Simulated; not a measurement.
OH on the 1x1 (110) surface of zinc-blende InP (cut with top plane In + P), one in a 2x1 cell, started at the site 'top P'

Host crystal: zinc-blende InP, with a band gap (PBE, scalar-relativistic without spin-orbit coupling).

Calculation: r2SCAN, at the PBE geometry and the start's symmetry (plane waves to 500 eV, PAW).

Slab: 22 atoms, 9.0 Å thick at the start under the adsorbate (thin: gaps and levels are the slab's own); k 3x4x1, smearing 0.01 eV, dipole-corrected; single point; no symmetry held, on the structure that PBE left; spin-polarised, ending with about 1.0 μB a cell; orders that need a larger cell were not tried, no spin-orbit, no U, no dispersion correction. The program's check for a lower electronic state was not made. It is one chosen start, not shown to be the lowest state of the adsorbate.

```
Quantity                                                                                                                 Result
--------------------------------------------------------------------------------------  ---------------------------------------
adsorption energy against H2O(g) − ½ H2(g) at the same level                                                            0.75 eV
change of the step from the bottom to the top vacuum level, against the clean slab                                     -0.19 eV
height of the binding atom over the mean of the host atoms within 0.3 Å of the top one                                  1.011 Å
magnetic moment of the cell                                                                                             1.00 μB
nearest host atoms of the binding atom                                                  P at 1.68 Å, In at 3.44 Å, In at 3.48 Å
```

A negative adsorption energy means that the adsorbate is more stable on the surface than in its reference.
